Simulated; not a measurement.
Consider SnSe$_{2}$ in the CdI2 type structure (space group P-3m1, No. 164; a = 3.7936 Å, c = 5.7438 Å; layered, stacked along the Cartesian z axis).

Perturbation: the layers are restacked (one layer a cell, next layer shifted by a/√3 so that Se sits directly above Se across the gap between layers, start R-3m; a/√3 is a third of the long diagonal of a hexagonal layer's cell, and shifts in brackets are in units of the in-plane vectors) and relaxed, to a = 3.753 Å and c = 19.88 Å in the hexagonal cell of three layers. This stacking is hypothetical.

Levels (PAW): PBEsol-D3(BJ) (420 eV, no SOC); PBEsol+SOC (420 eV, spin-orbit coupling included).

The geometry is relaxed with PBEsol-D3(BJ).

| Property | Result |
|---|---|
| PBEsol-D3(BJ) band gap | 0.54 eV |
| PBEsol-D3(BJ) gap character | indirect, k = (0.100, 0.200, 0.200) in the run's primitive reciprocal basis → k = (0.200, 0.200, -0.300) in the run's primitive reciprocal basis |

Problem. How does going to PBEsol+SOC change the band gap, hole mass, gap character and valence-band top at Γ?

Solution. The band gap falls by 0.06 eV, from 0.54 eV to 0.48 eV; the hole mass comes out as 2.8 mₑ along c, 0.32 mₑ across (at Γ); the gap character (in this cell's own zone, which can be folded) goes from indirect, k = (0.100, 0.200, 0.200) in the run's primitive reciprocal basis → k = (0.200, 0.200, -0.300) in the run's primitive reciprocal basis to indirect, Γ → k = (0.200, 0.200, -0.300) in the run's primitive reciprocal basis; the valence-band top at Γ (three highest Kramers pairs, from the VBM) amounts to 0.00, -0.29, -0.43 eV.

Single points use the geometry relaxed with PBEsol-D3(BJ). The spin-orbit shifts are approximate. Effective masses come from finite differences of ±0.01 Å⁻¹. Whether these cells are dynamically stable was not tested. The runs without spin-orbit coupling are not spin-polarised. The zero or small gap of SnSe2 can change with the level of theory. k-point labels follow each cell's own Brillouin zone.
